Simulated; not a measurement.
CsCl-type ZrRu was calculated with PBE-D4 (PAW).

Run with plane-wave cutoff 500 eV, no spin polarisation, scalar-relativistic PAW data made under PBE.

Computed at the level's own relaxed cell.

Q: Predict the volume per atom and equilibrium lattice constant a.

A: 
volume per atom: 17.19 Å³/atom
equilibrium lattice constant a: 3.252 Å

Static lattice: no zero-point or thermal effects.

It cost about 28 core-seconds (a rough figure) of CPU time.
